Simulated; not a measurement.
## BeS, response to strain

Take BeS in the zinc blende structure (space group F-43m, No. 216; a = 4.876 Å) as the base.

Strains are applied to the cell and any free atomic positions relax.

Computed with PBE, without spin-orbit coupling.

Notes on the quantities. energy relative to the base: free energy F.

```json
[
 {"case": "base", "energy relative to the base": "0 meV/atom", "band gap": "3.15 eV", "electron mass": "0.84 mₑ along k, 0.29 mₑ across (at X)"},
 {"case": "isotropic strain −3.00 %", "energy relative to the base": "+37 meV/atom", "band gap": "2.93 eV", "electron mass": "0.80 mₑ along k, 0.28 mₑ across (at X)"},
 {"case": "isotropic strain −2.50 %", "energy relative to the base": "+25 meV/atom", "band gap": "2.97 eV", "electron mass": "0.81 mₑ along k, 0.28 mₑ across (at X)"},
 {"case": "isotropic strain −1.50 %", "energy relative to the base": "+8.9 meV/atom", "band gap": "3.04 eV", "electron mass": "0.82 mₑ along k, 0.28 mₑ across (at X)"},
 {"case": "isotropic strain −0.50 %", "energy relative to the base": "+1.0 meV/atom", "band gap": "3.11 eV", "electron mass": "0.83 mₑ along k, 0.29 mₑ across (at X)"},
 {"case": "isotropic strain +0.50 %", "energy relative to the base": "+0.9 meV/atom", "band gap": "3.18 eV", "electron mass": "0.84 mₑ along k, 0.29 mₑ across (at X)"},
 {"case": "isotropic strain +1.00 %", "energy relative to the base": "+3.7 meV/atom", "band gap": "3.21 eV", "electron mass": "0.85 mₑ along k, 0.30 mₑ across (at X)"},
 {"case": "isotropic strain +1.50 %", "energy relative to the base": "+8.2 meV/atom", "band gap": "3.24 eV", "electron mass": "0.86 mₑ along k, 0.30 mₑ across (at X)"},
 {"case": "isotropic strain +2.00 %", "energy relative to the base": "+14 meV/atom", "band gap": "3.27 eV", "electron mass": "0.30 mₑ across (at X)"},
 {"case": "isotropic strain +3.00 %", "energy relative to the base": "+31 meV/atom", "band gap": "3.32 eV", "electron mass": "0.88 mₑ along k, 0.30 mₑ across (at X)"}
]
```

Effective masses come from finite differences of ±0.01 Å⁻¹. Along k means along the line from Γ to the band edge. Stability against distortions was not tested.
